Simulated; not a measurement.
Cell and atoms of liquid or glassy (it is in mid-quench) In$_{9}$Ga$_{9}$Zn$_{9}$O$_{35}$H: The frame is taken from the quench, at a set temperature of 1667 K (mean kinetic temperature of the ramp that ends there 1997 K), run with the CHGNet potential and a short-range wall. O atoms were pushed apart under 1.9 Å during the dynamics, to hinder bonds among them. The volume is set by the preparation, not predicted. It is a model cell: composition and starting density were chosen by hand, and all elements were melted together. Formal charges leave 3 electrons over. Levels lie close to the Fermi energy in this frame, and no moments were tried. The stretch lasted under a few ps.

```xyz
63
Lattice="9.2324 0.0000 0.0000 0.0000 9.2324 0.0000 0.0000 0.0000 9.2324" Properties=species:S:1:pos:R:3 pbc="T T T"
In     4.4180     8.7850     5.3286
In     4.2375     2.0254     7.9320
In     1.3012     0.3317     0.3603
In     1.9490     6.4459     9.1592
In     0.9621     3.0879     7.4534
In     4.8873     4.0583     0.8096
In     7.1707     1.9339     6.1105
In     6.6598     0.0930     9.0852
In     0.6162     3.0469     4.2962
Ga     4.7088     6.0001     4.0252
Ga     3.6718     1.3163     2.8066
Ga     6.2730     8.7718     2.9307
Ga     6.2503     3.5437     3.6224
Ga     6.3707     4.5133     6.6878
Ga     1.6961     9.0837     6.2343
Ga     5.1767     6.9695     7.6724
Ga     1.8886     6.4720     3.1383
Ga     8.2772     6.2291     8.4939
Zn     1.4128     3.6879     1.1809
Zn     7.9324     2.5848     9.2083
Zn     7.8636     5.8438     2.2910
Zn     3.5764     3.3855     4.7237
Zn     0.0121     5.5652     5.8296
Zn     7.6059     7.7683     5.7098
Zn     0.0854     8.7565     3.5669
Zn     2.4227     6.1807     5.9911
Zn     4.9377     7.8340     1.1564
O      4.4284     7.9253     3.2601
O      7.4811     6.0157     6.8093
O      2.4343     7.8637     5.1965
O      0.4490     2.3171     0.0968
O      3.3830     2.8760     0.2822
O      3.1500     1.0098     4.5440
O      7.6530     7.2930     3.6338
O      7.9849     3.5185     7.3088
O      4.3904     6.7750     5.9953
O      8.6603     5.0523     0.8203
O      0.2295     7.6954     8.7082
O      7.6693     0.3183     1.7629
O      6.1811     8.4043     7.0569
O      6.2473     0.3270     4.7922
O      0.1063     8.5803     5.5024
O      7.5606     2.5545     4.3932
O      3.1269     5.3725     4.0656
O      9.1940     1.6556     5.9245
O      5.0450     3.0113     6.1264
O      5.2412     5.1303     8.1051
O      4.4679     3.0596     3.1601
O      5.6750     5.3358     2.2839
O      6.2766     1.8297     8.0748
O      1.0506     5.4242     7.4251
O      2.0927     3.7241     5.8482
O      2.6021     5.3175     1.4054
O      1.5662     2.2382     2.7004
O      0.6108     5.2671     3.8260
O      2.3063     0.5966     7.8515
O      4.6706     0.5177     1.2851
O      6.2214     7.0546     0.1552
O      3.5672     7.6608     8.6226
O      6.2203     4.7442     4.8212
O      1.4035     8.5957     2.0717
O      6.8210     2.9228     1.6416
H      6.3896     1.8695     1.6611
```

Method: PBE, scalar-relativistic without spin-orbit coupling (plane waves to 420 eV, PAW). Sampling: the zone centre alone; Fermi-Dirac width 0.1 eV; no spin polarisation, though the count of electrons is odd. One k-point is coarse where levels lie close to the Fermi energy, as here: forces can move by some tenths of an eV/Å on a denser mesh.

Problem. What static pressure (without the ions' kinetic part) does the frame have on this sampling and cutoff?

Solution. 59.3 kbar

Problem. Which atoms bear the largest forces, and how large is the r.m.s. force component?

Solution. O43 (5.83 eV/Å along [0.28, 0.38, -0.88]), O60 (5.08 eV/Å along [-0.18, 0.92, 0.35]), Ga10 (4.75 eV/Å along [0.95, 0.27, -0.15]), Ga13 (4.60 eV/Å along [0.04, -0.54, -0.84]), In7 (4.20 eV/Å along [-0.36, -0.75, 0.56]), O45 (3.90 eV/Å along [0.93, 0.22, 0.30]), O62 (3.81 eV/Å along [-0.63, -0.75, -0.18]), H63 (3.74 eV/Å along [0.47, 0.88, 0.09]). The r.m.s. component is 1.39 eV/Å.
